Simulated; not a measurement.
**NaCl, point defects**

Consider a 16-atom supercell of NaCl in the rock salt structure (space group Fm-3m, No. 225) at its relaxed geometry.

```xyz
16
Lattice="0.0000 5.6955 5.6955 5.6955 0.0000 5.6955 5.6955 5.6955 0.0000" Properties=species:S:1:pos:R:3 pbc="T T T"
Cl     0.0000     0.0000     0.0000
Cl     2.8478     2.8478     0.0000
Cl     2.8478     0.0000     2.8478
Cl     5.6955     2.8478     2.8478
Cl     0.0000     2.8478     2.8478
Cl     2.8478     5.6955     2.8478
Cl     2.8478     2.8478     5.6955
Cl     5.6955     5.6955     5.6955
Na     2.8478     2.8478     2.8478
Na     5.6955     5.6955     2.8478
Na     5.6955     2.8478     5.6955
Na     8.5433     5.6955     5.6955
Na     2.8478     5.6955     5.6955
Na     5.6955     8.5433     5.6955
Na     5.6955     5.6955     8.5433
Na     8.5433     8.5433     8.5433
```

One neutral defect a cell, atoms relaxed at fixed cell.

Level of theory: PBE, PAW, 420 eV (spin-orbit coupling left out).

```tsv
case	largest displacement of a host atom from its site in the perfect cell	pressure
perfect supercell	–	0.0 GPa
Cl on a Na site (antisite)	(withheld)	(withheld)
Li on a Na site, symmetric start	0.08 Å	-0.7 GPa
Eu on a Na site	(withheld)	2.0 GPa
Na on a Cl site (antisite)	0.62 Å	(withheld)
Cl interstitial (started 2.23 Å from the nearest host atom)	0.62 Å	3.4 GPa
```

Q: Complete the table.

A: 
- Cl on a Na site (antisite), largest displacement of a host atom from its site in the perfect cell: 0.31 Å
- Cl on a Na site (antisite), pressure: 1.0 GPa
- Eu on a Na site, largest displacement of a host atom from its site in the perfect cell: 0.04 Å
- Na on a Cl site (antisite), pressure: 1.7 GPa

The magnetic state is the one reached from the starting moments; the real material's order can differ, and small cells can't hold many antiferromagnetic ones. The state of the 4f shell was not checked for lower solutions. In so small a cell the defect repeats every few ångströms: this is an ordered compound, not a dilute defect. A case with no gap was solved on a k-mesh chosen for an insulator, which is coarse for it. Defects with a symmetric start kept the site's symmetry and may sit on a saddle; the others started slightly shaken. Starting moments died away, wholly or in part, for Li on a Na site and Na on a Cl site (antisite); another magnetic solution may exist. No Hubbard U is applied, and correlation can decide whether such a compound is a metal.
